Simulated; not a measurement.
Base system: Mo in the bcc (W type) structure (space group Im-3m, No. 229; a = 3.161 Å; relaxed with 0.1 eV smearing). Axes: x, y, z lie along the cube axes.

The values are results of PBE (PAW; 420 eV plane waves; no spin-orbit coupling), not measurements.

The change: the cell is stretched by 3.00 % along z with no lateral relaxation; the atoms relax in the strained cell.

Question: Predict the stress tensor and what it implies for the stiffness.

Answer: Stress of the strained cell less that of the base (GPa, compression positive):
```
   -4.4     0.0     0.0
    0.0    -4.4     0.0
    0.0     0.0   -12.5
```

Then −Δσ_ii/ε with ε = 0.0300 gives secant stiffness values (nonlinear terms included at this strain): C33 ≈ 415 GPa, C13 ≈ 147 GPa and C23 ≈ 147 GPa.

As a check, the harmonic strain energy −½ V₀ Δσ:ε is 18 meV/atom; the computed energy rise is 19 meV/atom.

Whether these cells are dynamically stable was not tested. The final runs are not spin-polarised.
